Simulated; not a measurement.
# PBE against r2SCAN: Be, pressure 0.7 GPa

The parent structure is Be in the hcp (Mg type) structure (space group P6_3/mmc, No. 194; a = 2.265 Å, c = 3.561 Å).

(Cell as relaxed with PBE.)

Levels (PAW): PBE (420 eV, scalar-relativistic without spin-orbit coupling); r2SCAN (500 eV, no SOC).

Each level relaxes its own structure.

```tsv
base	PBE	r2SCAN
volume per atom	7.91 Å³	7.91 Å³
lattice parameter a	2.265 Å	2.264 Å
band gap	zero	zero
```

Now apply this change: cell and atoms relaxed at a pressure of 0.7 GPa.

```csv
quantity,PBE,r2SCAN
lattice parameter a,2.260 Å,(withheld)
c/a ratio,1.573,(withheld)
```

Problem. What does r2SCAN give?

Solution. 
- lattice parameter a, r2SCAN: 2.259 Å
- c/a ratio, r2SCAN: 1.575

The two differ in detail. Neither level is exact; r2SCAN is the comparison here, not a measurement.

Load acts through the strain it causes; cell and atoms are relaxed under it. Stability against distortions was not tested.
